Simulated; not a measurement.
Start of a relaxation of hcp Hf (1 1 0) on alpha quartz (1 0 0) (film strained to the substrate, started from cuts of the bulks and a machine-learned relaxation; slabs Si8O16 and Hf12, which can lie off the formulas), prepared with a machine-learned potential:…

```yaml
crystal:
  lattice:
    - [5.50951, 0.00000, -0.05160]
    - [0.00000, 5.02113, -0.15797]
    - [-1.14353, -2.40594, 21.31374]
  atoms:
    - { symbol: Si, position: [0.36881, 0.99906, 0.17827] }
    - { symbol: Si, position: [0.00525, 0.63742, 0.08960] }
    - { symbol: Si, position: [0.64660, 0.14939, 0.05939] }
    - { symbol: O, position: [0.17805, 0.58718, 0.02933] }
    - { symbol: O, position: [0.86388, 0.36747, 0.09944] }
    - { symbol: O, position: [0.46503, 0.12853, 0.11966] }
    - { symbol: O, position: [0.15374, 0.77698, 0.15323] }
    - { symbol: O, position: [0.80939, 0.84887, 0.06138] }
    - { symbol: O, position: [0.58857, 0.85023, 0.21389] }
    - { symbol: Si, position: [0.43137, 0.64193, 0.38611] }
    - { symbol: Si, position: [0.07320, 0.29875, 0.28577] }
    - { symbol: Si, position: [0.73541, 0.79576, 0.27871] }
    - { symbol: O, position: [0.25504, 0.23299, 0.22874] }
    - { symbol: O, position: [0.94659, 0.02257, 0.29966] }
    - { symbol: O, position: [0.54659, 0.80557, 0.33424] }
    - { symbol: O, position: [0.22627, 0.43098, 0.34976] }
    - { symbol: O, position: [0.86082, 0.50180, 0.26603] }
    - { symbol: O, position: [0.65557, 0.46334, 0.41362] }
    - { symbol: Si, position: [0.16972, 0.92136, 0.50993] }
    - { symbol: Si, position: [0.79828, 0.38993, 0.47717] }
    - { symbol: O, position: [0.31525, 0.85414, 0.43958] }
    - { symbol: O, position: [0.03109, 0.59021, 0.50080] }
    - { symbol: O, position: [0.59429, 0.40170, 0.53068] }
    - { symbol: O, position: [0.90176, 0.08302, 0.48133] }
    - { symbol: Hf, position: [0.72408, 0.07797, 0.58547] }
    - { symbol: Hf, position: [0.31951, 0.56953, 0.58280] }
    - { symbol: Hf, position: [0.24255, 0.11948, 0.65762] }
    - { symbol: Hf, position: [0.85665, 0.62979, 0.66354] }
    - { symbol: Hf, position: [0.75927, 0.17872, 0.73818] }
    - { symbol: Hf, position: [0.39159, 0.67416, 0.73521] }
    - { symbol: Hf, position: [0.28473, 0.22670, 0.81577] }
    - { symbol: Hf, position: [0.92092, 0.72785, 0.81495] }
    - { symbol: Hf, position: [0.81807, 0.27474, 0.89127] }
    - { symbol: Hf, position: [0.43814, 0.77302, 0.88937] }
    - { symbol: Hf, position: [0.35436, 0.31310, 0.96890] }
    - { symbol: Hf, position: [0.95178, 0.82669, 0.96391] }
```

The numbers are results of PBE (plane waves to 420 eV, PAW), not measurements. Spin–orbit coupling is left out; the runs are not spin-polarised. Its k-point mesh 6×6×1, Fermi–Dirac width 0.05 eV.

Held fixed: cell quantities a, b, gamma; free forces relaxed under 0.04 eV/Å.

### Question
What does it relax into, and how much energy is released?

### Answer
The energy falls by 1.668 eV, and the end has space group P1.

```yaml
crystal:
  lattice:
    - [5.50809, -0.00350, -0.13526]
    - [-0.00177, 5.01676, -0.26222]
    - [-1.46653, -2.84987, 21.18901]
  atoms:
    - { symbol: Si, position: [0.36599, 0.02024, 0.18631] }
    - { symbol: Si, position: [0.98177, 0.68508, 0.08864] }
    - { symbol: Si, position: [0.61618, 0.19452, 0.06783] }
    - { symbol: O, position: [0.14469, 0.59109, 0.02781] }
    - { symbol: O, position: [0.81244, 0.44723, 0.10272] }
    - { symbol: O, position: [0.48738, 0.13795, 0.13162] }
    - { symbol: O, position: [0.13996, 0.81331, 0.15477] }
    - { symbol: O, position: [0.82276, 0.92164, 0.05615] }
    - { symbol: O, position: [0.56697, 0.85714, 0.22440] }
    - { symbol: Si, position: [0.45475, 0.66324, 0.39532] }
    - { symbol: Si, position: [0.07383, 0.32605, 0.29300] }
    - { symbol: Si, position: [0.73823, 0.81605, 0.28712] }
    - { symbol: O, position: [0.25904, 0.26265, 0.23764] }
    - { symbol: O, position: [0.95268, 0.04886, 0.30673] }
    - { symbol: O, position: [0.57490, 0.82960, 0.34750] }
    - { symbol: O, position: [0.22269, 0.48101, 0.35907] }
    - { symbol: O, position: [0.85844, 0.51933, 0.27139] }
    - { symbol: O, position: [0.65627, 0.45101, 0.41964] }
    - { symbol: Si, position: [0.17893, 0.92574, 0.51556] }
    - { symbol: Si, position: [0.83384, 0.37090, 0.47730] }
    - { symbol: O, position: [0.37739, 0.88704, 0.45673] }
    - { symbol: O, position: [0.09003, 0.54508, 0.48937] }
    - { symbol: O, position: [0.68453, 0.44746, 0.54388] }
    - { symbol: O, position: [0.89684, 0.04461, 0.47425] }
    - { symbol: Hf, position: [0.70822, 0.01345, 0.56802] }
    - { symbol: Hf, position: [0.31705, 0.50344, 0.57815] }
    - { symbol: Hf, position: [0.22605, 0.05371, 0.63978] }
    - { symbol: Hf, position: [0.86795, 0.56984, 0.65595] }
    - { symbol: Hf, position: [0.73738, 0.12142, 0.72266] }
    - { symbol: Hf, position: [0.38253, 0.62924, 0.72925] }
    - { symbol: Hf, position: [0.25438, 0.18700, 0.80357] }
    - { symbol: Hf, position: [0.91006, 0.68680, 0.80401] }
    - { symbol: Hf, position: [0.77507, 0.24258, 0.87639] }
    - { symbol: Hf, position: [0.43274, 0.75007, 0.88001] }
    - { symbol: Hf, position: [0.33004, 0.30607, 0.96171] }
    - { symbol: Hf, position: [0.95020, 0.82048, 0.95905] }
```
